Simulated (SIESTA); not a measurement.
Worked example: self-consistent single point of InP (R3m, 2 atoms in the cell) in SIESTA.

Method of the run: LDA PW92, numerical atomic orbitals DZP, PseudoDojo LDA standard norm-conserving potentials (rewritten from UPF to PSML) (SIESTA).

The change in words: lattice scaled by 0.98; kgrid.MonkhorstPack: 7 7 7 → 13 13 13. Reference geometry:
```yaml
crystal:
  lattice:
    - [0.00000, 2.92619, 2.92619]
    - [2.92619, 0.00000, 2.92619]
    - [2.92619, 2.92619, 0.00000]
  atoms:
    - { symbol: In, position: [0.00493, 0.00493, 0.00493] }
    - { symbol: P, position: [0.25000, 0.25000, 0.25000] }
```

Reference input (self-consistent single point, DFT, LDA PW92, numerical atomic orbitals DZP, PseudoDojo LDA standard norm-conserving potentials (rewritten from UPF to PSML)): XC.functional = LDA; XC.authors = PW92; potentials = PseudoDojo LDA standard; PAO.BasisSize = DZP; PAO.EnergyShift = 0.01 Ry; MeshCutoff = 350 Ry; kgrid.MonkhorstPack = 7 7 7; OccupationFunction = FD; ElectronicTemperature = 20 meV; MaxSCFIterations = 150; SCF.Mixer.Method = Pulay; SCF.Mixer.Weight = 0.1. This run's input differs from it in these lines:

```diff
@@ -12,5 +12,5 @@
 %block LatticeVectors
-     0.000000000    2.926195000    2.926195000
-     2.926195000    0.000000000    2.926195000
-     2.926195000    2.926195000    0.000000000
+     0.000000000    2.867671000    2.867671000
+     2.867671000    0.000000000    2.867671000
+     2.867671000    2.867671000    0.000000000
 %endblock LatticeVectors
@@ -28,5 +28,5 @@
 %block kgrid.MonkhorstPack
-    7   0   0  0.0
-    0   7   0  0.0
-    0   0   7  0.0
+   13   0   0  0.0
+    0  13   0  0.0
+    0   0  13  0.0
 %endblock kgrid.MonkhorstPack
```

The program printed (abridged):

```
        iscf     Eharris(eV)        E_KS(eV)     FreeEng(eV)     dDmax    Ef(eV) dHmax(eV)
   scf:    1    -1988.924566    -1990.784127    -1990.784127  1.683920 -3.528269  4.558746
   scf:    2    -1991.222096    -1991.010054    -1991.010054  0.025251 -3.830826  3.731380
   scf:    3    -1991.558441    -1991.379083    -1991.379083  0.095666 -3.542048  0.563133
   scf:    4    -1991.384907    -1991.385243    -1991.385243  0.046374 -3.807795  0.514263
   scf:    5    -1991.389915    -1991.389048    -1991.389048  0.026610 -3.811875  0.197154
   [... 2 lines left out ...]
   scf:    8    -1991.389742    -1991.389729    -1991.389729  0.001741 -3.924016  0.007504
   scf:    9    -1991.389730    -1991.389730    -1991.389730  0.000267 -3.928680  0.000304
   scf:   10    -1991.389730    -1991.389730    -1991.389730  0.000012 -3.928490  0.000011
   scf:   11    -1991.389730    -1991.389730    -1991.389730  0.000002 -3.928445  0.000065
SCF Convergence by DM+H criterion
max |DM_out - DM_in|         :     0.0000024611
max |H_out - H_in|      (eV) :     0.0000646254
SCF cycle converged after 11 iterations

Using DM_out to compute the final energy and forces

siesta: E_KS(eV) =            -1991.3897

siesta: E_KS - E_eggbox =     -1991.3897

siesta: Atomic forces (eV/Ang):
     1   -0.302129   -0.302129   -0.302129
     2    0.301147    0.301147    0.301147
   Tot   -0.000982   -0.000982   -0.000982
   Max    0.302129
   Res    0.301638    sqrt( Sum f_i^2 / 3N )
   Max    0.302129    constrained

Stress tensor Voigt[x,y,z,yz,xz,xy] (kbar):      -32.93      -32.93      -32.93      -10.96      -10.96      -10.96
(Free)E + p*V (eV/cell)    -1990.4203
Target enthalpy (eV/cell)    -1991.3897

siesta: Program's energy decomposition (eV):
siesta: FreeEng =     -1991.389730

   [... lines left out ...]
siesta: Cell volume =         47.164797 Ang**3
siesta:          32.93253271         18.53053445  kBar
   [... lines left out ...]
               3s      3s      3py     3pz     3px     3py     3pz     3px
               3Pdxy   3Pdyz   3Pdz2   3Pdxz   3Pdx2-y2
   2  4.767   1.265   0.210   0.642   0.642   0.642   0.391   0.391   0.391
              0.047   0.047   0.026   0.047   0.026

mulliken: Qtot =       18.000

Mulliken Atomic Populations:
Atom #   charge [q] valence [e]  Species
     1    -0.233358   13.233358  In
     2     0.233358    4.766642  P
 Total     0.000000
```

The run converged in 11 iterations. Against the reference run the free energy rises by 4.4 meV/atom, the pressure goes from -1.39 to 3.29 GPa, the largest force goes from 0.447 to 0.523 eV/Å and the gap on the mesh goes from 0.662 to 1.040 eV.

The starting cell has typed, rounded lattice constants, without a prior relaxation at this level. Its lattice was rescaled by up to half a per cent. One atom was moved a little off its site on purpose. For this run, on top of that: lattice scaled by 0.98. Values carry the incompleteness of an atom-centred basis. With a pressure of about 3 GPa the cell is away from its equilibrium volume at this level.

Cost on one core of a shared machine: roughly 70 s.
